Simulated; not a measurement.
The parent structure is InSb in the zinc blende structure (space group F-43m, No. 216; a = 6.556 Å). Axes: x, y, z lie along the cube axes.

Computed with r2SCAN (plane waves to 500 eV, PAW, no spin-orbit coupling).

For the base:

The volume per atom is 35.22 Å³ and the valley order comes out as Γ 0.02 eV; L along ⟨111⟩ 0.77 eV; a point along ⟨100⟩, about 0.8 Å⁻¹ from Γ 1.48 eV. The pressure is 0.0 GPa.

Now apply this change: tensile biaxial strain of 0.57 % in the plane normal to [001], as in epitaxy on a mismatched substrate; the out-of-plane cell vector and the atoms relax.

Question: How does this affect the energy relative to the base?

Answer: The energy grows by 0.4 meV/atom.

Question: How does this affect the volume per atom?

Answer: The volume per atom rises by 0.19 Å³ to 35.41 Å³.

Question: How does this affect the valley order?

Answer: The valley order (the lowest conduction-band minima on the path, energy above the VBM, named in the base's zone) goes from Γ 0.02 eV; L along ⟨111⟩ 0.77 eV; a point along ⟨100⟩, about 0.8 Å⁻¹ from Γ 1.48 eV to Γ 0.05 eV; L along [1-1-1] 0.77 eV; a point along [001], about 0.8 Å⁻¹ from Γ 1.43 eV; a point along [100], about 0.8 Å⁻¹ from Γ 1.52 eV. The rise at Γ does not mean that tension widens the gap of real InSb, which it narrows: at this level the gap is nearly closed, and the s-like and p-like edges at Γ have most likely swapped order under the strain.

Question: Predict the new pressure.

Answer: The pressure (mean of the normal stresses, compression positive) goes from zero to -0.2 GPa.

With Sb present, leaving out spin-orbit coupling can change the band edges. Stability against distortions was not tested. The final runs are not spin-polarised.

The program is a first-principles code.
